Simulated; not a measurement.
Start of a relaxation of (BaS)7/(NaI)7 rock salt (110) superlattice on NaI:

```xyz
28
Lattice="4.6174 0.0000 0.0000 0.0000 6.5300 0.0000 0.0000 0.0000 31.9853" Properties=species:S:1:pos:R:3 pbc="T T T"
Ba     0.0000     0.0000     0.0000
S      0.0000     3.2650     0.0000
Ba     2.3087     3.2650     2.2606
S      2.3087     0.0000     2.2606
Ba     0.0000     0.0000     4.5212
S      0.0000     3.2650     4.5212
Ba     2.3087     3.2650     6.7819
S      2.3087     0.0000     6.7819
Ba     0.0000     0.0000     9.0425
S      0.0000     3.2650     9.0425
Ba     2.3087     3.2650    11.3031
S      2.3087     0.0000    11.3031
Ba     0.0000     0.0000    13.5637
S      0.0000     3.2650    13.5637
Na     2.3087     3.2650    15.8484
I      2.3087     0.0000    15.8484
Na     0.0000     0.0000    18.1571
I      0.0000     3.2650    18.1571
Na     2.3087     3.2650    20.4658
I      2.3087     0.0000    20.4658
Na     0.0000     0.0000    22.7745
I      0.0000     3.2650    22.7745
Na     2.3087     3.2650    25.0832
I      2.3087     0.0000    25.0832
Na     0.0000     0.0000    27.3919
I      0.0000     3.2650    27.3919
Na     2.3087     3.2650    29.7006
I      2.3087     0.0000    29.7006
```

The numbers are results of PBE (plane waves to 420 eV, PAW), not measurements. Spin–orbit coupling is left out. Its k-point mesh 5×4×1, Fermi–Dirac width 0.01 eV.

Held fixed: cell quantities a, b, angles; free forces relaxed under 0.02 eV/Å.

Q: What does it relax into, and how much energy is released?

A: The energy falls by 0.660 eV, and the end has space group Pmmm, which the start had and the run cannot lower.

```xyz
28
Lattice="4.6174 0.0000 0.0000 0.0000 6.5300 0.0000 0.0000 0.0000 32.0983" Properties=species:S:1:pos:R:3 pbc="T T T"
Ba     0.0000     0.0000     0.1616
S      0.0000     3.2650     0.0942
Ba     2.3087     3.2650     2.2603
S      2.3087     0.0000     2.2911
Ba     0.0000     0.0000     4.5758
S      0.0000     3.2650     4.5657
Ba     2.3087     3.2650     6.8058
S      2.3087     0.0000     6.8058
Ba     0.0000     0.0000     9.0359
S      0.0000     3.2650     9.0460
Ba     2.3087     3.2650    11.3514
S      2.3087     0.0000    11.3206
Ba     0.0000     0.0000    13.4500
S      0.0000     3.2650    13.5175
Na     2.3087     3.2650    15.4586
I      2.3087     0.0000    16.0759
Na     0.0000     0.0000    18.3959
I      0.0000     3.2650    18.1463
Na     2.3087     3.2650    20.4671
I      2.3087     0.0000    20.5858
Na     0.0000     0.0000    22.8550
I      0.0000     3.2650    22.8550
Na     2.3087     3.2650    25.2428
I      2.3087     0.0000    25.1242
Na     0.0000     0.0000    27.3140
I      0.0000     3.2650    27.5636
Na     2.3087     3.2650    30.2513
I      2.3087     0.0000    29.6340
```
